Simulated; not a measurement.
Ta on the Si site in alpha quartz (start: the Si site; 72-site cell, 2×2×2 Γ-centred sampling). Method: PBE, PAW (plane waves to 420 eV). Total energies of the localised charge states, counted from that of charge +1, and their image corrections (point charge with alignment); the host's valence-band maximum lies at 1.990 eV on the cells' energy zero and its gap is 5.68 eV.

```csv
charge,moment (μB),E − E(first) (eV),correction (eV)
+1,not spin-polarised,0.000,0.650
0,1.0,6.949,0.000
```

Derive the transition levels above the valence-band maximum and say which of them are thermodynamic.

A level is the Fermi energy at which two charges have equal formation energy: ε(q/q′) = [E(q′) + corr(q′) − E(q) − corr(q)] / (q − q′) − E_VBM.
ε(+1/0) = [(6.949 + 0.000) − (0.000 + 0.650)] / 1 − 1.990 = 4.31 eV
Thermodynamic levels at least 0.1 eV inside the gap: (+1/0) at 4.31 eV. They hold to tenths of an eV in this cell. Only charges +1, 0 and −1 were run. Charge −1, tried only with zero moment (no triplet), has its level (0/−1) at 5.61 eV, less than 0.1 eV below the conduction band edge and so not counted; a lower spin state could bring that level deeper into the gap. Flagged in the runs: a doubtful potential alignment, a host whose relaxation on this sampling wasn't shown to rest, a strain field that reaches the edge of the cell.
